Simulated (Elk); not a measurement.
## Several settings converged on Zr (P-3m1, 2 atoms in the cell)

```yaml
crystal:
  lattice:
    - [1.62308, -2.81125, 0.00000]
    - [1.62308, 2.81125, 0.00000]
    - [0.00000, 0.00000, 5.17575]
  atoms:
    - { symbol: Zr, position: [0.33333, 0.66667, 0.25966] }
    - { symbol: Zr, position: [0.66667, 0.33333, 0.75000] }
```

Base method: Elk with PBE, all-electron FP-LAPW, Elk's shipped species files, APW+lo basis with extra local orbitals.

Base settings: xctype = 20; rgkmax = 7.5; swidth = 0.00367493 Ha; ngridk = 4 4 3; tforce = true; gmaxvr = 18 1/bohr; lmaxapw = 10; lmaxo = 8; nxlo = 2; lorbcnd = true.

**The density cutoff**

The second cell is the first with its lattice scaled by 0.98.

The mesh stays at the base's, so the ladder's end is converged at best in this setting alone.

Only quantities that move along the ladder and can be compared are tabulated.

```tsv
gmaxvr	free energy less the last step's (meV/atom)	energy of the compressed cell less the first (meV/atom)
5.8 1/bohr	-1.28	33.52
6.5 1/bohr	1.14	31.72
7.1 1/bohr	-0.49	32.57
8.2 1/bohr	-1.04	32.63
9.1 1/bohr	-0.90	32.62
11.5 1/bohr	-0.73	32.62
18 1/bohr	0.00	32.62
```

Coarsest gmaxvr that holds the energy of the compressed cell less the first within 0.2 meV/atom of the last step, with all finer ones: 7.1 1/bohr; the step before is off by 0.90 meV/atom.

The energy difference between the two cells stays within 1 meV/atom of the last step's from 5.8 1/bohr on, the total only from 9.1 1/bohr on. At 5.8 and 6.5 1/bohr little of the error cancels between the cells (the difference is still off by 0.90 meV/atom); from 7.1 1/bohr on most of it is common to both and cancels.

**The setting lmaxapw**

Moved along: lmaxo.

The mesh stays at the base's, so the ladder's end is converged at best in this setting alone.

Only quantities that move along the ladder and can be compared are tabulated.

| lmaxapw | free energy less the last step's (meV/atom) |
|---|---|
| 6 | -5.60 |
| 7 | -2.75 |
| 9 | -0.30 |
| 10 | -0.06 |
| 12 | -0.01 |
| 14 | 0.00 |

Coarsest lmaxapw that holds the free energy within 2 meV/atom of the last step, with all finer ones: 9; the step before is off by 2.7 meV/atom.

On the base run: the starting cell has typed, rounded lattice constants, without a prior relaxation at this level. Its lattice was rescaled by up to half a per cent. One atom was moved a little off its site on purpose. Values depend on the basis (sphere radii, cutoffs, local orbitals), which need not be converged. Without a gap this mesh is coarse (it stands for a supercell whose shortest vector is 13 Å).

Left out of this page: 2 runs of the series failed or unconverged.
